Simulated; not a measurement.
The reference is VBiO$_{4}$ (space group I4_1/a, No. 88; a = 5.166 Å, c = 11.779 Å).

(Cell as relaxed with PBE.)

Levels (PAW, earlier PAW set): PBE (420 eV, scalar-relativistic without spin-orbit coupling); r2SCAN (500 eV, spin-orbit coupling left out).

Each level relaxes its own structure.

```json
[
 {"base": "volume per atom", "PBE": "13.10 Å³", "r2SCAN": "12.70 Å³"},
 {"base": "lattice parameter a", "PBE": "516.6 pm", "r2SCAN": "512.1 pm"},
 {"base": "band gap", "PBE": "2.26 eV", "r2SCAN": "2.48 eV"}
]
```

Perturbation: a negative pressure, −2 GPa.

```json
[
 {"quantity": "lattice parameter a", "PBE": "518.9 pm", "r2SCAN": "(withheld)"},
 {"quantity": "band gap", "PBE": "2.30 eV", "r2SCAN": "(withheld)"},
 {"quantity": "shift of the gap caused by the change", "PBE": "+0.04 eV", "r2SCAN": "(withheld)"}
]
```

Problem. Predict the r2SCAN column.

Solution. 
- lattice parameter a, r2SCAN: 514.2 pm
- band gap, r2SCAN: 2.53 eV
- shift of the gap caused by the change, r2SCAN: +0.05 eV

PBE's lattice parameter a lies 4.7 pm above r2SCAN's (0.9 %); PBE's band gap lies 0.23 eV below r2SCAN's. Neither level is exact; r2SCAN is the comparison here, not a measurement.

Spin-orbit coupling, missing from the scalar runs, can matter with Bi. Load acts through the strain it causes; cell and atoms are relaxed under it. Stability against distortions was not tested. Starting moments died away, wholly or in part, for the base; another magnetic solution may exist. The final runs are not spin-polarised.
